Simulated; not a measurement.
Input and output of a self-consistent single point for NiO (P1, 4 atoms in the cell) (unnamed code).

Method: LDA (PW92)+U, harder PAW files (source: dft) made with PBE (plane waves; the unnamed code).

```
NiO
1.0
    4.18000     2.09000     2.09000
    2.09000     4.18000     2.09000
    2.09000     2.09000     4.18000
Ni O
2 2
Direct
  0.99326   0.01107   0.99580
  0.49365   0.50937   0.50001
  0.25684   0.24587   0.24554
  0.75625   0.73369   0.75865
```
Moments meant for the start (each program seeds them in its own way; μB, in the order of the atoms Ni Ni O O): 2.0 -2.0 0.0 0.0.

Reference input (self-consistent single point, DFT, LDA (PW92)+U, plane waves, harder PAW files (source: dft) made with PBE): basis.ecutwfc = 68.4 Ry; kpoints.mp_grid.grid = 6 6 6; hamiltonian.xc = lda; hamiltonian.pseudopotentials = {kind: paw, source: dft}; hamiltonian.hubbard.sites = [{species: Ni, l: d, u_eff: 6.2}] eV; magnetization.spin_polarized = true; scf.occupations.method = gaussian; scf.occupations.width = 0.0037 Ry. This run's input differs from it in these lines:

Unnamed-code input:
```diff
@@ -15,2 +15,3 @@
     grid: [6, 6, 6]
+    shift: [0.0, 0.0, 0.5]
 hamiltonian:
```

Log, with long lists cut:

```
SCF iter   1: F=—  HF=-12654.715653 eV  |F-HF|=—  |Δ(HF+E_count)|=         —  Δρ=2.58e-1 (↑2.58e-1 ↓2.58e-1)  dr2=5.83e1  dr2_m=7.27e0  M=-0.010 μB ∫|m|=1.021 μB  β_m=0.30  ethr=3.10e-3  ⟨swp⟩=5.0  Hψ=24535  notcnv=0  defer=100
all-band conjugate gradients solve this SCF's bands
preconditioner: auto → Kerker (q_TF=auto, 2.855 Å⁻¹)
spin=Collinear: Kerker preconditioning applied to the charge; magnetization (m = ρ↑ − ρ↓) channel mixes plain (no charge-response kernel on spin).
   [... lines left out ...]
SCF iter  17: F=—  HF=-12651.673853 eV  |F-HF|=—  |Δ(HF+E_count)|=   3.54e-6  Δρ=8.73e-5 (↑8.44e-5 ↓8.73e-5)  dr2=1.02e-5  dr2_m=1.27e-7  M=0.000 μB ∫|m|=3.493 μB  β_m=0.58  ethr=1.90e-9  ⟨swp⟩=2.9  Hψ=11863  notcnv=0  defer=766  recentre
SCF iter  18: F=-12651.673852 eV  HF=-12651.673852 eV  |F-HF|=1.28e-8  |Δ(HF+E_count)|=   1.53e-6  Δρ=9.17e-6 (↑7.75e-6 ↓9.17e-6)  dr2=2.93e-8  dr2_m=1.31e-8  M=0.000 μB ∫|m|=3.493 μB  ethr=2.08e-10  ⟨swp⟩=8.0  Hψ=37399  notcnv=0
SCF 1 converged in 18 iterations: F = -12651.673852 eV  dr2 = 2.93e-8
Magnetization: 0.0000 μB (24.0000 up, 24.0000 down)
Absolute magnetization: 3.4949 μB (∫|ρ↑−ρ↓|, with the PAW one-centre terms)
Spin contamination: 1.8881 ħ² per cell (⟨S²⟩ above its minimum at these occupations)
Per-site moments (μB) at R_I (Å): [(1.6100655229755119, 0.8373117364801799), (-1.6140451086285046, 0.8464322484783307), (-0.003902664388063253, 0.8464322484783307), (0.004033007825740714, 0.8373117364801799)]
Free energy (F): -12651.673852 eV
Internal energy: -12651.673852 eV  (E = F + TS)
E sigma→0 (E₀):  -12651.673852 eV
Fermi energy:    14.320638 eV
--- Forces (eV/Å), atoms counted from 1 ---
  atom   1  Ni     0.21997219    -0.28643491     0.12614010
  atom   2  Ni     0.05246087    -0.35135546    -0.10221213
   [... lines left out ...]
--- Stress (GPa, compression-positive) ---
       -8.748406      -0.063267      -0.118020
       -0.063228      -7.824928      -0.096843
       -0.118152      -0.097020      -8.877635
  P = ⅓ Tr σ = -8.4837 GPa (-84.837 kbar)
  The stress holds the Pulay correction. Without it, at fixed plane waves, as pw.x and ABINIT print it: P = -8.5486 GPa
Occupation matrices written to occupation_matrices
```

The run converged in 18 iterations. 

The starting cell has typed, rounded lattice constants, without a prior relaxation at this level. Its atoms were displaced at random from the sites of space group no. 225. The magnetic order is the one reached from the typed start; others were not searched systematically. With U or open f shells several self-consistent states can exist. The unnamed code's pressure includes its estimate of the finite-basis (Pulay) stress.

These are the values that this program gave, and no reference: magnets with a U can end in a higher state.

Cost on one core of a shared machine: roughly 2 min.
